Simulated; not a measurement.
**A computed series for TiAl: response to strain**

Start from TiAl (space group P4/mmm, No. 123; relaxed with 0.1 eV smearing).

```
TiAl
1.0
    2.79629     0.00000     0.00000
    0.00000     2.79629     0.00000
    0.00000     0.00000     4.03814
Ti Al
1 1
Cartesian
  0.00000   0.00000   0.00000
  1.39815   1.39815   2.01907
```

Cartesian axes are those of the cell as printed.

Strains are applied to the cell and any free atomic positions relax; under biaxial strain the out-of-plane vector relaxes too.

Level of theory: PBEsol (PAW, spin-orbit coupling left out).

Candidates:
(a) biaxial strain +2.00 %, plane normal [001], relaxed out of plane
(b) biaxial strain −3.00 %, plane normal [001], relaxed out of plane
(c) biaxial strain −2.00 %, plane normal [001], relaxed out of plane
(d) biaxial strain +3.00 %, plane normal [001], relaxed out of plane

### Question
Order them by out-of-plane strain, lowest first.

### Answer
(d) biaxial strain +3.00 %, plane normal [001], relaxed out of plane (-3.48 %), (a) biaxial strain +2.00 %, plane normal [001], relaxed out of plane (-2.24 %), (c) biaxial strain −2.00 %, plane normal [001], relaxed out of plane (+2.05 %), (b) biaxial strain −3.00 %, plane normal [001], relaxed out of plane (+3.08 %)

Whether these cells are dynamically stable was not tested. The final runs are not spin-polarised.
